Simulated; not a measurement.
The reference is CdSe in the zinc blende structure (space group F-43m, No. 216; a = 6.1964 Å). Axes: x, y, z lie along the cube axes.

Computed with PBE (PAW; 420 eV plane waves; no SOC).

For the base:

| Property | Result |
|---|---|
| Valence-band top at Γ | 0.00, 0.00, 0.00 eV |

It is then changed as follows: compressive biaxial strain of 2.00 % in the plane normal to [001], as in epitaxy on a mismatched substrate; the out-of-plane cell vector and the atoms relax.

Task: Predict the new valence-band top at Γ and out-of-plane strain.

Result: The valence-band top at Γ (three highest levels, from the VBM) goes from 0.00, 0.00, 0.00 eV to 0.00, 0.00, -0.15 eV; the out-of-plane strain comes out as +2.69 %.

The levels and masses belong to the bands next to the band gap. Whether these cells are dynamically stable was not tested.
